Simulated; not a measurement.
Consider a 20-atom cell of Sr(Ti,Ge)O3 started in the perovskite structure, site fractions Ti 0.500, Ge 0.500, short-range order +0.33 among the nearest mixed sites of the first mixed sublattice (0 is random, a negative value favours unlike neighbours), space group P1 at the end. Its start:

```yaml
crystal:
  lattice:
    - [3.90664, 3.90616, -0.00047]
    - [-3.90714, 3.90666, 0.00040]
    - [-0.00086, -0.00007, 7.79120]
  atoms:
    - { symbol: Sr, position: [0.99455, 0.00050, 0.99380] }
    - { symbol: Sr, position: [0.99366, 0.00149, 0.50448] }
    - { symbol: Sr, position: [0.49482, 0.50022, 0.99401] }
    - { symbol: Sr, position: [0.49391, 0.50115, 0.50463] }
    - { symbol: Ti, position: [0.49459, 0.00045, 0.24892] }
    - { symbol: Ge, position: [0.49379, 0.00085, 0.74877] }
    - { symbol: Ti, position: [0.99470, 0.50052, 0.24898] }
    - { symbol: Ge, position: [0.99385, 0.50095, 0.74896] }
    - { symbol: O, position: [0.50057, 0.00216, 0.99206] }
    - { symbol: O, position: [0.48825, 0.99842, 0.50554] }
    - { symbol: O, position: [0.98849, 0.49842, 0.99236] }
    - { symbol: O, position: [0.00047, 0.50225, 0.50592] }
    - { symbol: O, position: [0.24845, 0.74543, 0.24520] }
    - { symbol: O, position: [0.24105, 0.75330, 0.75341] }
    - { symbol: O, position: [0.74086, 0.25414, 0.25289] }
    - { symbol: O, position: [0.74498, 0.24949, 0.74442] }
    - { symbol: O, position: [0.24150, 0.24634, 0.24691] }
    - { symbol: O, position: [0.24549, 0.25217, 0.75172] }
    - { symbol: O, position: [0.74855, 0.75430, 0.25126] }
    - { symbol: O, position: [0.74151, 0.74852, 0.74630] }
```

Calculation: PBE (plane waves to 420 eV, PAW). Spin–orbit coupling is left out; the runs are not spin-polarised; PBE gaps are too small against experiment. Its k-point mesh 4×4×3, Fermi–Dirac width 0.01 eV.

Q: Predict the alloy's volume, bond lengths and gap.

A: volume per atom: 11.84 Å³
O–Sr bonds (within 1.22 times the sum of covalent radii): 2.757 Å on average, from 2.602 to 2.940 (48)
Sr–Ti contacts between cations, not bonds (within 1.22 times the sum of covalent radii): 3.398 Å on average, from 3.369 to 3.429 (16)
Ge–Sr contacts between cations, not bonds (within 1.22 times the sum of covalent radii): 3.353 Å on average, from 3.341 to 3.366 (16)
O–Ti bonds (within 1.22 times the sum of covalent radii): 1.968 Å on average, from 1.903 to 2.020 (12)
structure after relaxation: still a perovskite, distorted, with six O neighbours around each Ti and Ge
PBE gap over the mesh and listed points off it: 1.75 eV
